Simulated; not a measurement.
## A computed series for Li2Se: response to strain

Base system: Li2Se in the anti-fluorite structure (space group Fm-3m, No. 225).

```xyz
3
Lattice="0.0000 3.0031 3.0031 3.0031 0.0000 3.0031 3.0031 3.0031 0.0000" Properties=species:S:1:pos:R:3 pbc="T T T"
Li     1.5016     1.5016     1.5016
Li     4.5047     4.5047     4.5047
Se     0.0000     0.0000     0.0000
```

Cartesian axes are those of the cell as printed.

Strains are applied to the cell and any free atomic positions relax; under biaxial strain the out-of-plane vector relaxes too.

The values are results of PBE (plane waves to 420 eV, PAW, scalar-relativistic without spin-orbit coupling), not measurements.

Notes on the quantities. energy relative to the base: free energy F.

| biaxial strain, plane normal [111], relaxed out of plane (%) | energy relative to the base (meV/atom) |
|---|---|
| 0 | 0.0 |
| 0.42 | ? |
| 0.83 | 0.6 |
| 1.25 | 1.3 |
| 1.67 | 2.4 |
| 2.08 | 3.7 |
| 2.5 | 5.2 |

Task: Fit ΔE = Aε² + Bε³ (ε in %) to the rows shown and predict the withheld row.

Result: Least squares on the printed values gives A = 0.896 and B = -0.024 meV/atom (largest residual 0.1 meV/atom); this predicts 0.2 meV/atom, and the run gives 0.2 meV/atom, in agreement.

No phonon test of stability was made.

The program is a quantum-chemistry and plane-wave code.
